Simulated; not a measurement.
Unnamed-code run on CaO (I4mm, 2 atoms in the cell): relaxation of the atoms.

Level of theory: PBE (plane waves, PAW; the unnamed code).

The change in words: one atom moved by 0.15 angstrom; relax: default → atoms; relax.f_tol: default → 0.2 eV/Å. Reference geometry:
```
CELL_PARAMETERS angstrom
      0.00000     2.41222     2.41222
      2.41222     0.00000     2.41222
      2.41222     2.41222     0.00000
ATOMIC_POSITIONS crystal
  Ca 0.00000 0.00000 0.00000
  O  0.50000 0.50000 0.50000
```

Reference input (self-consistent single point, DFT, PBE, plane waves, default PAW files): basis.ecutwfc = 420 eV; kpoints.mp_grid.grid = 9 9 9; hamiltonian.xc = pbe; hamiltonian.pseudopotentials = {kind: paw} (the program's default PAW files); scf.occupations.method = fermi_dirac; scf.occupations.width = 0.02 eV. This run's input differs from it in these lines:

```diff
@@ -7,3 +7,3 @@
   atoms:
-    - { symbol: Ca, position_ang: [0.000000, 0.000000, 0.000000] }
+    - { symbol: Ca, position_ang: [0.000000, 0.000000, 0.150001] }
     - { symbol: O, position_ang: [2.412215, 2.412215, 2.412215] }
@@ -22,2 +22,4 @@
     width: 0.02
+relax:
+  f_tol: 0.2
 output:
```

Log, with long lists cut:

```
   [... SCF lines of the steps left out ...]
relax step   1: F+E_penalty+E_count = -2387.68862552 eV  Δ(F+E_penalty+E_count) = +0.000e0 eV  max|allowed force component| = 4.880e-1 eV/Å  Δτ_max = 0.0000 Å  (6 SCF iters, dr2 threshold 1.00e-4 eV, accepted)
relax step   2: F+E_penalty+E_count = -2387.70836711 eV  Δ(F+E_penalty+E_count) = -1.974e-2 eV  max|allowed force component| = 2.982e-1 eV/Å  Δτ_max = 0.0253 Å  (6 SCF iters, accepted)
relax step   3: F+E_penalty+E_count = -2387.72269098 eV  Δ(F+E_penalty+E_count) = -1.432e-2 eV  max|allowed force component| = 5.271e-3 eV/Å  Δτ_max = 0.0487 Å  (6 SCF iters, accepted)
the relaxation is at rest under the 8 symmetry operations that the run kept from its start: a minimum is not shown …
Free energy (F): -2387.722691 eV
Internal energy: -2387.722691 eV  (E = F + TS)
E sigma→0 (E₀):  -2387.722691 eV
Fermi energy:    9.420933 eV
--- Forces (eV/Å), atoms counted from 1 ---
  atom   1  Ca    -0.00000000     0.00000000    -0.00528243
  atom   2  O      0.00000000    -0.00000000     0.00526014
--- Stress (GPa, compression-positive) ---
        0.422203       0.000000       0.000000
        0.000000       0.422203       0.000000
        0.000000       0.000000       0.422644
  P = ⅓ Tr σ = 0.4223 GPa (4.223 kbar)
  The stress holds the Pulay correction. Without it, at fixed plane waves, as pw.x and ABINIT print it: P = 0.0123 GPa
--- Relaxed structure (3 steps of the walk, 3 accepted, 0 SCFs on fresh bases) ---
  F+E_penalty+E_count = -2387.72269098 eV   max|allowed force component| = 5.271e-3 eV/Å
  atoms:
    - { symbol: Ca, position: [0.015743000145158663, 0.015743000145158663, -0.015743000145158663] }
    - { symbol: O, position: [0.5153489630504935, 0.5153489630504935, 0.4846510369495065] }
```

The run converged.  The full log also holds: “iter 5 did not close the SCF: its close was put off for the readings that it lacked (scf_convergence_deferred on its scf_iter line)”.

Summary of the result:
- Free energy E − TS (on the zero of these files) = -2387.7227 eV
- Top of the valence band (on the code's own zero) = 7.57 eV
- Gap on the k-point mesh = 3.71 eV
- Pressure = 0.42 GPa
- Largest force (vector length) = 0.005 eV/Å
- Relaxation steps = 3

The starting cell has typed, rounded lattice constants, without a prior relaxation at this level. Its lattice was rescaled by up to half a per cent. For this run, on top of that: one atom moved by 0.15 angstrom. The relaxation keeps the symmetry of its start, so its end need not be a minimum. The unnamed code's pressure includes its estimate of the finite-basis (Pulay) stress.

Keys are those of the unnamed code.
